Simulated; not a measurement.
**Spinel CdAl2O4**

Level of theory: BLYP (PAW).

Run with plane-wave cutoff 520 eV, 8×8×8 k mesh, Fermi–Dirac smearing 0.01 eV, scalar-relativistic PAW data made under PBE.

Cell: measured lattice: a = b = c = 8.3550 Å, α = β = γ = 90.00°.

| Item | Value |
|---|---|
| band gap | 3.05 eV |

Note: the published cell lies under more than 10 GPa at this level: another phase or state, or a fault of the cell, is possible; cell and atoms aren't relaxed at this level (largest force component 0.08 eV/Å, pressure 11.6 GPa).

Spin–orbit coupling is not included.

The computed numbers hold no vibrational or temperature effects.
